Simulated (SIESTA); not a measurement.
## Several settings converged on a (110) slab of BAs (cut from a parent of space group no. 216; 8 atoms in the cell)

```
AsB
1.0
    4.76566     0.00000     0.00000
    0.00000     3.36983     0.00000
    0.00000     0.00000    19.05478
As B
4 4
Direct
  0.25000   0.75000   0.36736
  0.75000   0.25000   0.45578
  0.25000   0.75000   0.54422
  0.75000   0.25000   0.63264
  0.00000   0.75000   0.45578
  0.50000   0.25000   0.36736
  0.00000   0.75000   0.63264
  0.50000   0.25000   0.54422
```

Base method: SIESTA with GGA PBE, numerical atomic orbitals DZP, PseudoDojo PBE standard norm-conserving potentials (rewritten from UPF to PSML).

Base settings: XC.functional = GGA; XC.authors = PBE; potentials = PseudoDojo PBE standard; PAO.BasisSize = DZP; PAO.EnergyShift = 0.01 Ry; MeshCutoff = 300 Ry; kgrid.MonkhorstPack = 3 3 1; OccupationFunction = FD; ElectronicTemperature = 232.09 K; MaxSCFIterations = 150.

Core times come from one kind of shared machine, to one figure; runs under 30 s give none. They scatter as much as they change between neighbouring steps, so they don't rank those steps by cost.

**The vacuum**

The k-point mesh stays at the base's, so the ladder's end is converged at best in this setting alone.

Only quantities that move along the ladder and can be compared are tabulated; forces are left out, as grid noise moves with the cell; the gap is left out on so coarse a mesh.

```csv
vacuum between outermost atoms (Å),free energy less the last step's (meV/atom)
3.0,-74.12
4.0,-12.69
5.0,-1.42
6.0,0.16
7.0,-0.32
8.0,0.06
10.0,-0.29
12.0,-0.36
14.0,-0.41
17.0,-0.06
20.0,-0.15
25.0,-0.26
30.0,0.00
```

Smallest vacuum between outermost atoms (Å) that holds the free energy within 2 meV/atom of the last step, with all finer ones: 5.0; the step before is off by 13 meV/atom.

**The cutoff of the real-space grid**

The k-point mesh stays at the base's, so the ladder's end is converged at best in this setting alone.

Only quantities that move along the ladder and can be compared are tabulated; the gap is left out on so coarse a mesh.

| MeshCutoff | free energy less the last step's (meV/atom) | largest difference of a force vector from the last step's (eV/Å) | core time / last (rough) |
|---|---|---|---|
| 150 Ry (158 Ry used) | -28.74 | 0.045 | 0.2 |
| 180 Ry (195 Ry used) | -17.06 | 0.032 | – |
| 210 Ry (219 Ry used) | -10.07 | 0.010 | 0.3 |
| 255 Ry (280 Ry used) | -5.87 | 0.004 | 0.4 |
| 300 Ry (304 Ry used) | -4.89 | 0.003 | 0.2 |
| 360 Ry (389 Ry used) | -1.62 | 0.001 | 0.5 |
| 450 Ry (476 Ry used) | -0.63 | 0.001 | 0.4 |
| 600 Ry (608 Ry used) | 0.00 | 0.000 | 1 |

Coarsest MeshCutoff that holds the forces within 0.02 eV/Å of the last step, with all finer ones: 210 Ry (219 Ry used); the step before is off by 0.032 eV/Å.

State of the free energy at the end of the ladder: still drifting one way, by 1.6 meV/atom over the last two steps, so the last step is no safe reference.

On the base run: the starting cell has typed, rounded lattice constants, without a prior relaxation at this level. The slab is cut from that crystal, and its faces are unrelaxed. Its lattice was rescaled by up to half a per cent. Spin polarisation is off, though cut faces can carry moments; a gap of a slab can lie between surface states. Values carry the incompleteness of an atom-centred basis. In the base run, forces exceed 1 eV/Å.

Left out of this page: 1 run of the series outside the window shown, repeating another row's setting, or not comparable.
